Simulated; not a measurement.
## SrSnO3/NaNbO3 cubic perovskite (001) superlattice Na4Nb3Sn5Sr4O24 on NaNbO3, with like interfaces (SrSnO3 and NaNbO3 held in this type, which need not be the stable form; untilted and non-polar, as the cell's symmetry holds it, where a distortion can lie lower)

A (001) superlattice of 4 unit cells of SrSnO3 and 4 of NaNbO3 (both in the cubic perovskite type), in-plane lattice that of NaNbO3; the last plane of NaNbO3 is replaced by that of SrSnO3, so both interfaces are alike; the cell holds Sr4O24Sn5Na4Nb3 (SrSnO3 and NaNbO3 held in this type, which need not be the stable form; untilted and non-polar, as the cell's symmetry holds it, where a distortion can lie lower).

Computed with PBE (plane waves to 420 eV, PAW). No spin–orbit coupling; the runs are not spin-polarised. Its k-point mesh 9×9×1, Fermi–Dirac width 0.05 eV.

| Quantity | Result |
|---|---|
| period | 32.93 Å |
| in-plane lattice vector | 3.976 Å |
| strain of bulk SrSnO3 held on this lattice, in plane and along the normal | -3.18 %, then +1.94 % |
| PBE gap of the superlattice by band count | none: with Sn in place of one Nb, the cell is one electron short of filled valence bands (an odd count, 329 in the run), so without spin polarisation it must come out metallic; this says nothing of the gaps of the two materials |
| band offsets | not given, since the middle of a layer isn't like its bulk (the averaged potential bends, or planes rumple or pair) |

```
CELL_PARAMETERS angstrom
      3.97622     0.00000     0.00000
      0.00000     3.97622     0.00000
      0.00000     0.00000    32.93025
ATOMIC_POSITIONS crystal
  Sr 0.00000 0.00000 0.05962
  O  0.50000 0.50000 0.06392
  Sn 0.50000 0.50000 0.12646
  O  0.50000 0.00000 0.12991
  O  0.00000 0.50000 0.12991
  Sr 0.00000 0.00000 0.18973
  O  0.50000 0.50000 0.19114
  Sn 0.50000 0.50000 0.25453
  O  0.50000 0.00000 0.25453
  O  0.00000 0.50000 0.25453
  Sr 0.00000 0.00000 0.31933
  O  0.50000 0.50000 0.31792
  Sn 0.50000 0.50000 0.38260
  O  0.50000 0.00000 0.37914
  O  0.00000 0.50000 0.37914
  Sr 0.00000 0.00000 0.44944
  O  0.50000 0.50000 0.44513
  Sn 0.50000 0.50000 0.51147
  O  0.50000 0.00000 0.50509
  O  0.00000 0.50000 0.50509
  Na 0.00000 0.00000 0.57505
  O  0.50000 0.50000 0.57417
  Nb 0.50000 0.50000 0.63321
  O  0.50000 0.00000 0.63468
  O  0.00000 0.50000 0.63468
  Na 0.00000 0.00000 0.69385
  O  0.50000 0.50000 0.69441
  Nb 0.50000 0.50000 0.75453
  O  0.50000 0.00000 0.75453
  O  0.00000 0.50000 0.75453
  Na 0.00000 0.00000 0.81521
  O  0.50000 0.50000 0.81465
  Nb 0.50000 0.50000 0.87585
  O  0.50000 0.00000 0.87438
  O  0.00000 0.50000 0.87438
  Na 0.00000 0.00000 0.93401
  O  0.50000 0.50000 0.93489
  Sn 0.50000 0.50000 0.99758
  O  0.50000 0.00000 0.00397
  O  0.00000 0.50000 0.00397
```
